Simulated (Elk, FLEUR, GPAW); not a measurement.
**Code comparison for Eu₅Mg (P-62m, 6 atoms in the cell)**

Self-consistent single point.

```yaml
crystal:
  lattice:
    - [6.61346, 0.00000, 0.00000]
    - [-3.30673, 5.72742, 0.00000]
    - [0.00000, 0.00000, 6.13390]
  atoms:
    - { symbol: Eu, position: [0.33333, 0.66667, 0.50000], spin: 7.0 }
    - { symbol: Eu, position: [0.66667, 0.33333, 0.50000], spin: 7.0 }
    - { symbol: Eu, position: [0.00000, 0.67819, 0.00000], spin: 7.0 }
    - { symbol: Eu, position: [0.67819, 0.00000, 0.00000], spin: 7.0 }
    - { symbol: Eu, position: [0.32181, 0.32181, 0.00000], spin: 7.0 }
    - { symbol: Mg, position: [0.00000, 0.00000, 0.50000] }
```
(The spins are starting values, not results.)

All programs got the same cell, k-point mesh and kind of occupations, and the same starting moments (in FLEUR's words: jspins = 2; fermiSmearingEnergy = 0.00367493 Htr; mesh (inpgen div1-3) = 3 3 3); potentials, basis and cutoffs are each program's usual ones.

```json
[
 {"code": "FLEUR", "model": "LDA (Vosko-Wilk-Nusair), all-electron FLAPW (FLEUR), scalar-relativistic valence", "largest force (eV/Å)": "0.003", "size of the net moment (μB/atom)": "6.10", "k-points": "6", "cutoff": "Kmax 3.8 1/bohr"},
 {"code": "GPAW", "model": "LDA (Perdew-Wang 92), GPAW PAW datasets LDA (gpaw-data 1.0.1)", "largest force (eV/Å)": "0.007", "size of the net moment (μB/atom)": "6.07", "k-points": "6", "cutoff": "850 eV"},
 {"code": "Elk", "model": "LDA (PW92), all-electron FP-LAPW, Elk's shipped species files, LAPW+lo basis", "largest force (eV/Å)": "–", "size of the net moment (μB/atom)": "6.35", "k-points": "8", "cutoff": "rgkmax 8"}
]
```

A dash marks a value that a program does not give, or that is left out as unsure.

The net moments differ, which can mean other magnetic states; other values may part for that reason too.

The spread over the programs that give each value: largest force within 0.004 eV/Å; size of the net moment within 0.28 μB/atom.

The starting cell comes from a database of computed structures (which also holds hypothetical and non-ambient phases and stackings), without a prior relaxation at this level. On FLEUR's run: Spin-orbit coupling is off. The magnetic order is the one reached from the typed start; others were not searched systematically. With U or open f shells several self-consistent states can exist. The f electrons are in the valence without U or exact exchange, which can misplace them near the Fermi level. Spin-orbit terms, which matter for f shells, are left out. Values depend on the basis (sphere radii, cutoffs, local orbitals), which need not be converged.

**Question.** Why do the programs differ, and what cannot be compared?

**Answer.** Differences of this kind can come from the potentials, where these differ, and from what each basis and cutoff leave unconverged. The zero of total energies and Fermi levels follows the potentials and each program's conventions, so they are not compared here. FLEUR and Elk treat all electrons, but the usual bases taken here (sphere radii, linearisation, local orbitals, empty states) were not tested for convergence, so the values are no reference for the others. Site moments depend on each program's spheres or projections; the total moment of the cell does not. The programs reduce the same mesh by symmetry to different extents, which changes the work and not the result.

Left out of this page: unnamed code (with a known weakness of the program); Quantum ESPRESSO (stopped by limits of time or memory).
